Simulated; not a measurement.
Defect migration in rock-salt AgCl: Ag vacancy, charge state -1. The step: a nearby Ag atom hops onto the vacant site; the atom moves 3.82 Å along (0.01, -0.49, -0.48) of the unit cell; the moving atom starts with neighbours Cl at 2.64, Cl at 2.66, 2 Cl at 2.84, Cl at 2.88, Cl at 3.06 Å and ends with Cl at 2.65, Cl at 2.68, Cl at 2.83, Cl at 2.84, Cl at 2.88, Cl at 3.01 Å. A PBE band (plane-wave PAW, one k-point at (0.250, 0.250, 0.250), 64 host sites, 33 SCF runs with any check of the saddle's order, static, no finite-size correction) gives a forward barrier of 0.16 eV. The saddle point's order was not checked. The charge state is imposed; whether it is stable for some Fermi level was not computed. Forms of the defect that were not tried may lie lower.

Single points at the band's start and saddle point can refine it. Rough cost of one point, in units of the band's mean SCF on the same machine:

```csv
Level,Cost of one point
"PBE, a 2×2×2 k-point mesh shifted by half a step",about 4
"r2SCAN at 500 eV, one k-point at (0.250, 0.250, 0.250)",about 3
```

Problem. Which of these move the barrier by more than 0.1 eV, and how far does each move it?

Solution. Not one does. PBE, a 2×2×2 k-point mesh shifted by half a step: 0.00 eV; r2SCAN at 500 eV, one k-point at (0.250, 0.250, 0.250): +0.04 eV. Each functional is compared with PBE at the same k-points.

The program is a first-principles code.
